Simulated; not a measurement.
Input:

End structure of a constructed model of the (111)B surface of zinc-blende GaAs (in the relaxation 3 Ga–Ga bonds formed; 3 Ga–Ga bonds broke), As-terminated, 2x2, started with a Ga trimer that came apart, so that its three Ga atoms end separate, each above a Ga atom of the slab (bottom of the slab: 3 H on 4 bottom sites):

```yaml
crystal:
  lattice:
    - [8.12558, 0.00000, 0.00000]
    - [-4.06279, 7.03696, 0.00000]
    - [0.00000, 0.00000, 31.00000]
  atoms:
    - { symbol: Ga, position: [0.32869, 0.17131, 0.31122] }
    - { symbol: Ga, position: [0.84233, 0.17121, 0.31123] }
    - { symbol: Ga, position: [0.32879, 0.65767, 0.31123] }
    - { symbol: Ga, position: [0.83333, 0.66667, 0.33061] }
    - { symbol: As, position: [0.16658, 0.33342, 0.34173] }
    - { symbol: As, position: [0.66147, 0.32315, 0.34040] }
    - { symbol: As, position: [0.17685, 0.83853, 0.34040] }
    - { symbol: As, position: [0.66155, 0.83845, 0.34042] }
    - { symbol: Ga, position: [0.16667, 0.33333, 0.42106] }
    - { symbol: Ga, position: [0.66667, 0.33333, 0.42106] }
    - { symbol: Ga, position: [0.16667, 0.83333, 0.42106] }
    - { symbol: Ga, position: [0.66667, 0.83333, 0.42106] }
    - { symbol: As, position: [0.00000, 0.00000, 0.44781] }
    - { symbol: As, position: [0.50000, 0.00000, 0.44781] }
    - { symbol: As, position: [0.00000, 0.50000, 0.44781] }
    - { symbol: As, position: [0.50000, 0.50000, 0.44781] }
    - { symbol: Ga, position: [0.99647, 0.99311, 0.52821] }
    - { symbol: Ga, position: [0.49993, 0.00007, 0.52769] }
    - { symbol: Ga, position: [0.99646, 0.50354, 0.52821] }
    - { symbol: Ga, position: [0.50689, 0.50353, 0.52821] }
    - { symbol: As, position: [0.33287, 0.16713, 0.55300] }
    - { symbol: As, position: [0.83407, 0.16713, 0.55299] }
    - { symbol: As, position: [0.33287, 0.66593, 0.55299] }
    - { symbol: As, position: [0.83327, 0.66673, 0.55926] }
    - { symbol: Ga, position: [0.33809, 0.16191, 0.63215] }
    - { symbol: Ga, position: [0.82352, 0.16189, 0.63214] }
    - { symbol: Ga, position: [0.33811, 0.67648, 0.63214] }
    - { symbol: Ga, position: [0.83325, 0.66675, 0.64215] }
    - { symbol: As, position: [0.16656, 0.33344, 0.66453] }
    - { symbol: As, position: [0.66307, 0.32641, 0.66838] }
    - { symbol: As, position: [0.17359, 0.83693, 0.66838] }
    - { symbol: As, position: [0.66308, 0.83692, 0.66837] }
    - { symbol: H, position: [0.33125, 0.16875, 0.26072] }
    - { symbol: H, position: [0.83722, 0.16868, 0.26073] }
    - { symbol: H, position: [0.33132, 0.66278, 0.26073] }
    - { symbol: Ga, position: [0.33047, 0.16953, 0.72602] }
    - { symbol: Ga, position: [0.33049, 0.66131, 0.72601] }
    - { symbol: Ga, position: [0.83869, 0.16951, 0.72601] }
```

Slab: 38 atoms, 14.7 Å thick at the start with caps and adatoms; k 3x3x1, smearing 0.025 eV, dipole-corrected; single point; on the structure that PBE left under its start's symmetry; no spin, no spin-orbit, no U. It is one candidate, not shown to be the stable structure of the face.

Problem. What highest filled level below the top vacuum level does r2SCAN, at the PBE geometry give?

Solution. 4.62 eV

Problem. Predict the gap of the slab on its k-mesh from r2SCAN, at the PBE geometry.

Solution. 0.96 eV
